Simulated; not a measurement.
The slab is beta-cristobalite SiO2(100) with geminal silanols, 2x2 cell, lowest Si atoms H-capped and held; cell 10.3 x 10.3 Å; in-plane lattice constant set by hand; about 5 Å thick over the host's atoms, 20 atoms held. Calculation: PBE-D3(BJ) (plane waves to 420 eV, PAW). k mesh 1 x 1 x 1. The slab states were run without spin polarisation. Slab thickness, cell and mesh are as stated and are not converged limits. No zero-point or entropy terms are included. Each state was relaxed from one prepared geometry.

One SiCl4 a cell is brought to beta-cristobalite SiO2(100) with geminal silanols. Relaxed result near the molecule:

```csv
atom,x (Å),y (Å),z (Å)
H(41),1.421,4.457,7.236
O(44),4.075,0.706,6.778
H(49),6.416,4.850,7.548
Si(a0),3.813,4.542,10.116
Cl(a1),2.448,6.029,9.878
Cl(a2),3.551,3.088,8.720
Cl(a3),3.604,3.739,11.976
Cl(a4),5.710,5.300,9.959
```

**Question.** What is the adsorption energy against the free SiCl4 and the slab before, and how much of it is dispersion?

**Answer.** -0.34 eV (negative: bound); the D3 term gives -0.30 eV of it. Its closest contacts to the rest of the cell: Cl(a4)...H(49) 2.55 Å, Cl(a2)...H(41) 2.93 Å, Cl(a2)...O(44) 3.12 Å.

The cristobalite slab is an idealised model of a hydroxylated silica surface, not a relaxed bulk phase.
